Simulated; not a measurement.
Base system: SnSe in the GeS type structure (space group Pnma, No. 62; a = 11.230 Å, b = 4.112 Å, c = 4.237 Å). Axes: x, y, z lie along a, b, c of the conventional cell.

Modification: compressive biaxial strain of 0.72 % in the plane normal to [001], as in epitaxy on a mismatched substrate; the out-of-plane cell vector and the atoms relax.

Levels (PAW): PBEsol-D3(BJ) (420 eV, spin-orbit coupling left out); r2SCAN (500 eV, no spin-orbit coupling); HSE06 (420 eV, without spin-orbit coupling).

One geometry, relaxed with PBEsol-D3(BJ), under each level:

```csv
level,band gap,lowest conduction level above the VBM at special points
PBEsol-D3(BJ),0.23 eV,Γ 0.24 eV; Y 0.57 eV; U 0.93 eV; Z 0.99 eV
r2SCAN,(withheld),(withheld)
HSE06,0.55 eV,Γ 0.55 eV; Y 0.92 eV; U 1.26 eV
```

Task: Give the withheld r2SCAN results.

Result: 
- r2SCAN, band gap: 0.36 eV
- r2SCAN, lowest conduction level above the VBM at special points: Γ 0.36 eV; Y 0.79 eV; U 1.09 eV; Z 1.06 eV

Single points use the geometry relaxed with PBEsol-D3(BJ). HSE06 gaps are upper bounds (no full band path). Stability against distortions was not tested. The program warned that a D3 coordination switch lies within reach, so dispersion energies are less smooth here. The zero or small gap of SnSe can change with the level of theory.
